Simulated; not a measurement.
**Sensitivity of a calculation on CsPbI3 (Pm-3m, 5 atoms in the cell) to its settings**

```xyz
5
Lattice="6.3348 0.0000 0.0000 0.0000 6.3348 0.0000 0.0000 0.0000 6.3348" Properties=species:S:1:pos:R:3 pbc="T T T"
Cs     3.1674     3.1674     3.1674
Pb     0.0000     0.0000     0.0000
I      0.0000     0.0000     3.1674
I      3.1674     0.0000     0.0000
I      0.0000     3.1674     0.0000
```

Base run A: HSE06, PAW files made with PBE, self-consistent single point.

Its settings: basis.ecutwfc = 420 eV; kpoints.mp_grid.grid = 3 3 3; hamiltonian.xc = hse06; hamiltonian.pseudopotentials = {kind: paw} (the program's default PAW files); scf.occupations.method = fixed.

The starting cell comes from a database of computed structures (which also holds hypothetical and non-ambient phases and stackings), without a prior relaxation at this level. Its lattice was rescaled by a random factor within 2.5 % of one. The program's pressure includes its estimate of the finite-basis (Pulay) stress. A gap is left out here, as mesh or smearing make it unsure.

ΔF is the free energy per atom less that of run A. A dash stands where there is no value to compare (another energy zero or no entropy term, no result, no spin, no clean gap, or a mesh too coarse for one). Absolute energies have different zeros for different potentials, functionals, Hubbard and dispersion terms and are not compared across them.

Runs:
- B: hamiltonian.xc: hse06 → pbe [PBE]
- C: hamiltonian.xc: hse06 → pbe0 [PBE0]
- D: scf.convergence.dr2_threshold: default (1e-07 eV) → 1e-06 eV
- E: scf.mixing.preconditioner: default (the program chose none) → none
- F: scf.exx.singularity: default → regularized
- G: scf.mixing.algorithm: default (the program chose MSR1) → msr1; scf.mixing.ndim: default → 2

| run | ΔF (meV/atom) | pressure (GPa) |
|---|---|---|
| A | 0.00 | -0.13 |
| B | – | 0.20 |
| C | – | -0.13 |
| D | 0.00 | -0.13 |
| E | 0.00 | -0.13 |
| F | – | -0.13 |
| G | 0.00 | -0.13 |

Run B against A: The pressure goes from -0.13 to 0.20 GPa.

Run E against A: The free energy hardly moves (within 1 meV/atom) and the pressure stays at -0.13 GPa.

Keys are those of the program.
